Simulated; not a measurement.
Start from PbSe in the rock salt structure (space group Fm-3m, No. 225; a = 6.0408 Å). Axes: x, y, z lie along the cube axes.

Level of theory: LDA (PAW, no spin-orbit coupling).

Strains are applied to the cell and any free atomic positions relax; under biaxial strain the out-of-plane vector relaxes too.

One change was made to it. Results:

The shortest interatomic distance falls by 0.014 Å, from 3.020 Å to 3.006 Å; the energy grows by 22 meV/atom; the valley order (the lowest conduction-band minima on the path, energy above the VBM, named in the base's zone) goes from L along ⟨111⟩ 0.05 eV; a point along ⟨110⟩, about 0.6 Å⁻¹ from Γ 0.94 eV to L along [1-1-1] 0.19 eV; a point along [1-10], about 0.6 Å⁻¹ from Γ 1.06 eV; the pressure (mean of the normal stresses, compression positive) goes from zero to -2.6 GPa.

**Question.** Which of these changes matches the shifts?
A. biaxial strain +1.50 %, plane normal [001], relaxed out of plane
B. biaxial strain −1.00 %, plane normal [001], relaxed out of plane
C. biaxial strain +3.00 %, plane normal [001], relaxed out of plane
D. biaxial strain +2.50 %, plane normal [001], relaxed out of plane
E. biaxial strain +2.00 %, plane normal [001], relaxed out of plane

**Answer.** C, biaxial strain +3.00 %, plane normal [001], relaxed out of plane. For comparison, the valley order in the other runs: biaxial strain +2.00 %, plane normal [001], relaxed out of plane gives L along [1-1-1] 0.16 eV; a point along [1-10], about 0.6 Å⁻¹ from Γ 1.02 eV; biaxial strain +2.50 %, plane normal [001], relaxed out of plane gives L along [1-1-1] 0.18 eV; a point along [1-10], about 0.6 Å⁻¹ from Γ 1.04 eV; biaxial strain −1.00 %, plane normal [001], relaxed out of plane gives L along [1-1-1] 0.02 eV; a point along [1-10], about 0.6 Å⁻¹ from Γ 0.91 eV; biaxial strain +1.50 %, plane normal [001], relaxed out of plane gives L along [1-1-1] 0.13 eV; a point along [1-10], about 0.6 Å⁻¹ from Γ 1.00 eV.

With Pb present, leaving out spin-orbit coupling can change the band edges. The levels and masses belong to the bands next to the band gap. Whether these cells are dynamically stable was not tested. The final runs are not spin-polarised. Gaps under 0.05 eV are smaller than the width of the smearing and are uncertain.
